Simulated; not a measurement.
Structures of equal composition on the (0001) surface of wurtzite AlN (Al plane on top): 2x2 Si adatom at H3; 2x2 Si adatom at T4. The slabs share one bottom face, and each structure is named by its start. These are constructed structures in small cells; real faces may alloy, dewet or reconstruct in larger ones, and not all known structures of the face are among them. Slabs of about 13 Å with all that they carry, Fermi-Dirac smearing of 0.025 eV. Bottom of the slabs: H caps. Relaxed from the named starts with such symmetry as they have, on meshes of like density; energies extrapolated to zero smearing; no spin-orbit coupling, no U. Spin-polarised runs, if any, are marked in brackets, and their order is one that fits the cell; the others ran without spin. Where a second, spin-polarised start was run, the lower counts.

Host crystal: wurtzite AlN, with a band gap (PBE, scalar-relativistic without spin-orbit coupling).

Computed with r2SCAN, at the PBE geometry (plane waves to 500 eV, PAW).

Problem. Put the candidates in order of energy per 1x1 cell, lowest first, for r2SCAN, at the PBE geometry.

Solution. 2x2 Si adatom at T4 (0.000 eV [spin, 1.0 μB a cell], gap 0.39 eV on the mesh), 2x2 Si adatom at H3 (0.066 eV [spin, 1.0 μB a cell], gap 0.85 eV on the mesh)
